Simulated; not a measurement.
# Response to strain in HfO2

Start from HfO$_{2}$ in the fluorite structure (space group Fm-3m, No. 225; a = 5.0585 Å). Axes: x, y, z lie along the cube axes.

Strains are applied to the cell and any free atomic positions relax; under biaxial strain the out-of-plane vector relaxes too.

Level of theory: Kohn–Sham DFT with the r2SCAN functional, run with PAW and 500 eV plane waves, scalar-relativistic without spin-orbit coupling.

Notes on the quantities. pressure: mean of the normal stresses, compression positive.

| change | pressure | space group | gap character | volume per atom | electron mass |
|---|---|---|---|---|---|
| base | 0.0 kbar | Fm-3m (No. 225) | direct at X | 10.79 Å³ | 1.1 mₑ along k, 0.76 mₑ across (at X) |
| biaxial strain −0.55 %, plane normal [001], relaxed out of plane | 25.0 kbar | I4/mmm (No. 139) | direct at X | 10.69 Å³ | 1.1 mₑ along k, 0.76 mₑ across (at X) |
| isotropic strain −1.98 % | 184.1 kbar | Fm-3m (No. 225) | direct at X | 10.16 Å³ | … |
| isotropic strain −1.37 % | 122.2 kbar | Fm-3m (No. 225) | direct at X | 10.35 Å³ | 1.1 mₑ along k, 0.74 mₑ across (at X) |
| isotropic strain −0.69 % | 58.8 kbar | Fm-3m (No. 225) | direct at X | 10.56 Å³ | 1.1 mₑ along k, 0.75 mₑ across (at X) |
| isotropic strain +0.81 % | -62.3 kbar | Fm-3m (No. 225) | direct at X | 11.05 Å³ | 1.2 mₑ along k, 0.77 mₑ across (at X) |
| isotropic strain +5.35 % | … | Fm-3m (No. 225) | direct at X | 12.61 Å³ | … |
| uniaxial strain ε_xx = −4.68 % | 144.5 kbar | I4/mmm (No. 139) | indirect, M → Γ | 10.28 Å³ | 1.6 mₑ along x, 0.53 mₑ across (at Γ) |
| tensor shear ε_xz = +3.77 % | … | Immm (No. 71) | direct at X | 10.77 Å³ | – |
| tensor shear ε_xz = −0.71 % | 0.3 kbar | Immm (No. 71) | direct at X | 10.79 Å³ | – |

### Question
Some entries are withheld; estimate them.

### Answer

- isotropic strain −1.98 %, electron mass: 1.1 mₑ along k, 0.73 mₑ across (at X)
- isotropic strain +5.35 %, pressure: -305.1 kbar
- isotropic strain +5.35 %, electron mass: 1.4 mₑ along k, 0.84 mₑ across (at X)
- tensor shear ε_xz = +3.77 %, pressure: 8.5 kbar

Spin-orbit coupling, missing from the scalar runs, can matter with Hf. Effective masses come from finite differences of ±0.01 Å⁻¹. Along k means along the line from Γ to the band edge. Stability against distortions was not tested. This is not the structure that HfO2 has at room temperature and ambient pressure. Labels are those of the standard path for the cell's own space group.
